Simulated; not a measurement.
**How a calculation on ZnSnO₃ (R3c, 10 atoms in the cell) responds to its settings**

```
ZnSnO3
1.0
    2.72574     1.57371     4.83062
   -2.72574     1.57371     4.83062
    0.00000    -3.14742     4.83062
Zn Sn O
2 2 6
Direct
  0.28407   0.28407   0.28407
  0.78407   0.78407   0.78407
  0.00184   0.00184   0.00184
  0.50184   0.50184   0.50184
  0.89277   0.21281   0.60710
  0.60710   0.89277   0.21281
  0.21281   0.60710   0.89277
  0.10710   0.71281   0.39277
  0.71281   0.39277   0.10710
  0.39277   0.10710   0.71281
```

Base run A: PBEsol, PAW files made with PBE, self-consistent single point.

Its settings: basis.ecutwfc = 30.9 Ry; kpoints.mp_grid.grid = 6 6 6; kpoints.mp_grid.shift = 0.5 0.5 0.5; hamiltonian.xc = pbesol; hamiltonian.pseudopotentials = {kind: paw} (the program's default PAW files); scf.occupations.method = fixed.

The starting cell comes from a database of computed structures (which also holds hypothetical and non-ambient phases and stackings), without a prior relaxation at this level. Its lattice was rescaled by a random factor within 2.5 % of one. In the base run, with a pressure of about -15 GPa the cell is away from its equilibrium volume at this level. The program's pressure includes its estimate of the finite-basis (Pulay) stress. The shifted mesh does not hold Γ, so a gap read on it misses any band edge there.

A dash stands where there is no value to compare (another energy zero or no entropy term, no result, no spin, no clean gap, or a mesh too coarse for one). 

Runs:
- B: hamiltonian.hubbard.sites: default → [{species: Zn, l: d, u_eff: 1.0}] eV; hamiltonian.hubbard.projectors: default → ortho-atomic [PBEsol+U]
- C: hamiltonian.hubbard.sites: default → [{species: Zn, l: d, u_eff: 2.0}] eV; hamiltonian.hubbard.projectors: default → ortho-atomic [PBEsol+U]
- D: hamiltonian.hubbard.sites: default → [{species: Zn, l: d, u_eff: 3.0}] eV; hamiltonian.hubbard.projectors: default → ortho-atomic [PBEsol+U]
- E: hamiltonian.hubbard.sites: default → [{species: Zn, l: d, u_eff: 4.0}] eV; hamiltonian.hubbard.projectors: default → ortho-atomic [PBEsol+U]
- F: hamiltonian.hubbard.sites: default → [{species: Zn, l: d, u_eff: 5.0}] eV; hamiltonian.hubbard.projectors: default → ortho-atomic [PBEsol+U]
- G: hamiltonian.hubbard.sites: default → [{species: Zn, l: d, u_eff: 6.0}] eV; hamiltonian.hubbard.projectors: default → ortho-atomic [PBEsol+U]
- H: hamiltonian.hubbard.sites: default → [{species: Zn, l: d, u_eff: 7.0}] eV; hamiltonian.hubbard.projectors: default → ortho-atomic [PBEsol+U]
- I: hamiltonian.hubbard.sites: default → [{species: Zn, l: d, u_eff: 8.0}] eV; hamiltonian.hubbard.projectors: default → ortho-atomic [PBEsol+U]

```csv
run,pressure (GPa),largest force (eV/Å),gap on the mesh (eV),Hubbard energy (eV/atom)
A,-14.65,0.119,0.906,–
B,-14.62,0.119,[?],0.001
C,-14.58,0.118,0.984,0.003
D,-14.55,0.118,1.015,0.004
E,-14.52,0.118,1.040,0.005
F,-14.49,0.117,1.056,0.005
G,-14.46,0.117,1.069,0.006
H,-14.43,0.116,1.080,0.007
I,-14.41,0.116,[?],0.007
```

Task: Some entries are withheld; supply them.

Result: 
- B, gap on the mesh (eV): 0.949
- I, gap on the mesh (eV): 1.090

Keys are those of the program.
